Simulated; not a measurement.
Lattice thermal conductivity (direction average) of GaAs (zinc blende, F-43m) from the phonon Boltzmann equation with three-phonon and isotope scattering, DFT at the PBEsol level; third-order constants from a 54-atom supercell out to 5.2 Å, harmonic mesh 6×6×6, k mesh 6×6×6, scattering mesh 15×15×15. Dynamical quadrupoles are not included in the interpolation of the phonons between the solved wave vectors. Unless called populations, κ holds the coherence term between modes besides the Boltzmann populations.

```csv
T (K),κ (W/m/K)
200,63.6
250,49.5
300,40.7
400,30.2
500,24.1
600,20.0
800,15.0
1000,?
```

**Question.** Fit a power law y = A x^b to κ (y) against T (x) over the rows shown, predict the withheld row, and say how far to trust it.

**Answer.** With u = ln x and v = ln y, the means are 5.973 and 3.436, Σ(u−ū)(v−v̄) = -1.533 and Σ(u−ū)² = 1.476, so the slope is -1.04 and the intercept 9.639. The largest residual of the fit is 0.98. At x = 1000 it predicts 11.8; the computed value is 12.1, so the extrapolation misses by -0.3 (-2.7 %). The form of the fit is imposed, not derived, and one withheld row is a single test of it.

Supercell, cutoff and meshes were set by a common rule and not converged for this crystal in particular.

The crystal is held in this phase throughout; melting and phase transitions are not modelled.

The PAW data sets were generated under PBE and serve the other functionals too.
